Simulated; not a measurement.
## PBE against PBEsol: Nb2O5

Take Nb2O5 (space group C2/m, No. 12; a = 12.9732 Å, b = 3.8444 Å, c = 4.0289 Å, α = γ = 90.00°, β = 90.64°; a cell from a computed database, its experimental status unchecked) as the base.

(Cell as relaxed with PBE.)

Levels (PAW, earlier PAW set): PBE (420 eV, no spin-orbit coupling); PBEsol (420 eV, no spin-orbit coupling).

Each level relaxes its own structure.

```json
[
 {"quantity": "volume per atom", "PBE": "14.35 Å³", "PBEsol": "[?]"},
 {"quantity": "space group", "PBE": "C2/m (No. 12)", "PBEsol": "[?]"},
 {"quantity": "band gap", "PBE": "2.35 eV", "PBEsol": "[?]"},
 {"quantity": "gap character", "PBE": "indirect, L₂ → Y₂", "PBEsol": "[?]"}
]
```

**Question.** Given the PBE results, estimate those of PBEsol.

**Answer.** 
- volume per atom, PBEsol: 13.90 Å³
- space group, PBEsol: C2/m (No. 12)
- band gap, PBEsol: 2.19 eV
- gap character, PBEsol: indirect, L₂ → Y₂

PBE's volume per atom lies 0.45 Å³ above PBEsol's (3.2 %); PBE's band gap lies 0.165 eV above PBEsol's; the two agree on the space group and gap character. Neither level is exact; PBEsol is the comparison here, not a measurement.

Stability against distortions was not tested.
